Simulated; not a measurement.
Si under load (space group I4_1/amd), the program with HSE06, rigid bands. Condition of this run: biaxial stress in (001) of -1.8 GPa (compression positive) (the target of the relaxation). Band gap 0.93 eV, N_c = 9.30e18 cm⁻³ and N_v = 4.83e18 cm⁻³ at 300 K, conductivity masses along y (a = (0.00, 2.75, 2.69) Å; b = (2.75, 0.00, 2.69) Å; c = (2.75, 2.75, 0.00) Å) of 0.205 mₑ (electrons) and 0.334 mₑ (holes). Take k_BT = 0.02585 eV.

Question: Find the intrinsic carrier density and the intrinsic Fermi level.

Answer: n_i = √(N_c N_v) exp(−E_g/2k_BT) = 6.70e18 × exp(−17.99) = 1.0e11 cm⁻³. The level lies (k_BT/2) ln(N_v/N_c) = -8 meV from mid-gap (positive towards the conduction band). Each 0.1 eV added to the gap lowers n_i by a factor of 6.9.

Question: A film of it is 5 nm thick, with its normal along the direction named. Estimate the confinement energies in an infinite well.

Answer: ħ²π²/(2m t²) = 0.376 eV·nm²/(m/mₑ × t²) gives 73.4 meV for electrons and 45.0 meV for holes, so the gap would widen to about 1.05 eV. Finite barriers and nonparabolic bands lower this, and with several valleys or bands the heaviest mass along the normal sets the lowest level, not this average.

Question: What thermal injection velocity √(2k_BT/πm) limits a ballistic channel along the direction named?

Answer: 1.19e7 cm/s for electrons and 9.31e6 cm/s for holes, a ratio of √(m_h/m_e) = 1.28, for dilute carriers.

Rigid bands with the computed gap; masses take one relaxation time for all states. Spin-orbit coupling is left out; where it splits the top of the valence band, N_v and the p-type Seebeck coefficient come out somewhat high without it. Geometry: cell and atoms relaxed with PBEsol.
